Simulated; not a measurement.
Defect migration in TaAs (I4_1md): Ta vacancy, neutral cell. The step: one Ta atom jumps into the vacancy from a nearby Ta site; the atom moves 3.46 Å along (0.00, 0.52, 0.25) of the unit cell; the moving atom starts with neighbours As at 2.60, As at 2.62, 2 As at 2.63, 2 As at 2.66 Å and ends with 2 As at 2.61, 2 As at 2.62, 2 As at 2.66; Ta at 3.28, Ta at 3.32 Å. DFT values are from the program (plane-wave PAW, 420 eV unless said) in a cell of 48 host sites, spin-restricted, static, with no finite-size correction. Forms of the defect that were not tried may lie lower. For the PBE band: the saddle point's order was not checked, and it lies on a symmetry element of the cell, where a band can be held.

```json
[
 {"Level": "CHGNet universal potential (has no charge state), its own band", "Forward barrier (eV)": "1.51", "Cost of the band or of the saddle's single point": "-"},
 {"Level": "PBE, a 2×2×2 k-point mesh shifted by half a step, band relaxed", "Forward barrier (eV)": "3.26", "Cost of the band or of the saddle's single point": "about 3 core-hours (a rough figure)"},
 {"Level": "PBE, a 3×4×3 k-point mesh shifted by half a step, same geometries", "Forward barrier (eV)": "3.23", "Cost of the band or of the saddle's single point": "about 21 core-minutes (a rough figure)"},
 {"Level": "r2SCAN at 500 eV, a 2×2×2 k-point mesh shifted by half a step, same geometries", "Forward barrier (eV)": "…", "Cost of the band or of the saddle's single point": "about 11 core-minutes (a rough figure)"}
]
```

**Question.** Complete the blanks.

**Answer.** 
- r2SCAN at 500 eV, a 2×2×2 k-point mesh shifted by half a step, same geometries, Forward barrier (eV): 3.29

The program is a first-principles code.
